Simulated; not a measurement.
**AlN: energy against strain**

AlN (wurtzite, P6_3mc, 10.645 Å³/atom at rest, c along z) under a strain ε along a direction in the basal plane (axis x), the other axes held. PBE in a plane-wave DFT program (PAW, default set), 420 eV, 12×12×7 Γ-centred mesh, Fermi-Dirac smearing 0.05 eV; ions are relaxed within the symmetry of each cell.

Here s stands for strain and y for E less E0.

| strain (%) | E less E0 (meV/atom) |
|---|---|
| -3.00 | ? |
| -1.20 | 1.82 |
| -0.60 | 0.45 |
| 0.00 | 0.00 |
| 0.60 | 0.44 |
| 1.20 | 1.74 |

Question: Using a parabola, estimate the missing y at s = -3.00 from the other rows, showing the fit.

Answer: Least squares gives y = 0.000 - 0.0283·s + 1.2361·s². Residuals (row less fit): 0.006, -0.012, 0.000, 0.012, -0.006; standard error 0.013 (degrees of freedom: 2). Twice the quadratic coefficient over the volume, 2 × 1.2361 meV × 10⁴ × 0.1602 / 10.645 Å³, is the elastic constant C11 = 372 ± 3 GPa. At the withheld row, y = 0.000 - 0.0283 × (-3.0) + 1.2361 × (-3.0)² = 11.210 meV/atom. The calculation gives 11.69 meV/atom, 0.480 meV/atom above the prediction (4.1 % of the range of y in the table). The row lies outside the fitted rows, so this is an extrapolation. From the scatter of the fitted rows alone, a prediction at this place has a standard error of 0.086 meV/atom, so the miss is 5.6 times that.

One order more, fitted to all 11 runs of the series, follows each within 0.01, so the miss is the next term of a smooth law. Rows are the converged runs of the series near zero and its far end; series whose fitted rows scatter by over a few per cent of the range, as at a crossing or softening among them, aren't shown in this form. Most that stay on the fit to the last digits aren't either.
